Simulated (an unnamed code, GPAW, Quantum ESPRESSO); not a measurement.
One structure in several programs: Mg₆AlCd (Amm2, 8 atoms in the cell)

Self-consistent single point.

```
Mg6AlCd
1.0
    5.07313     0.00000     0.00000
    0.00000     3.13382     5.46912
    0.00000    -3.13382     5.46912
Mg Al Cd
6 1 1
Direct
  0.00000   0.33411   0.83347
  0.00000   0.83347   0.33411
  0.00000   0.33303   0.33303
  0.50000   0.16246   0.66774
  0.50000   0.66774   0.16246
  0.50000   0.16694   0.16694
  0.00000   0.83604   0.83604
  0.50000   0.66620   0.66620
```

Shared settings, as the unnamed code writes them: kpoints.mp_grid.grid = 5 4 4; scf.occupations.method = fermi_dirac; scf.occupations.width = 0.1 eV. Potentials and cutoffs stand in the table.

```json
[
 {"code": "GPAW", "model": "PBEsol, GPAW PAW datasets PBEsol (made by gpaw-setup)", "pressure (GPa)": "-1.26", "largest force (eV/Å)": "0.082", "cutoff": "850 eV"},
 {"code": "unnamed code", "model": "PBEsol, PAW files made with PBE", "pressure (GPa)": "-1.21", "largest force (eV/Å)": "0.078", "cutoff": "default"},
 {"code": "Quantum ESPRESSO", "model": "PBEsol, GBRV 1.5 ultrasoft (PBESOL) pseudopotentials", "pressure (GPa)": "-1.26", "largest force (eV/Å)": "0.079", "cutoff": "40 Ry"}
]
```

Size of the force on each atom (eV/Å): Sizes of forces hide their directions.

```csv
code,Mg1,Mg2,Mg3,Mg4,Mg5,Mg6,Al7,Cd8
GPAW,0.082,0.082,0.011,0.077,0.077,0.043,0.008,0.004
unnamed code,0.078,0.078,0.010,0.078,0.078,0.042,0.004,0.006
Quantum ESPRESSO,0.076,0.076,0.011,0.079,0.079,0.044,0.002,0.002
```

The spread over the programs that give each value: pressure within 0.05 GPa; largest force within 0.004 eV/Å.

The unnamed code's pressure is given at a fixed set of plane waves, as the other plane-wave codes print theirs.

On the base mesh (3 3 3) the same programs gave: the unnamed code pressure -1.25 GPa; Quantum ESPRESSO pressure -1.29 GPa; GPAW pressure -1.30 GPa. The forces depend far more on the mesh: GPAW's largest force was 0.159 eV/Å on the base mesh, against 0.082 eV/Å here. So the forces above compare the programs at an equal mesh and aren't converged values for this structure.

The starting cell comes from a database of computed structures (which also holds hypothetical and non-ambient phases and stackings), without a prior relaxation at this level.

Left out of this page: CP2K (unsound by tests on forces, stress, charge or solver warnings).

Keys are those of the unnamed code.
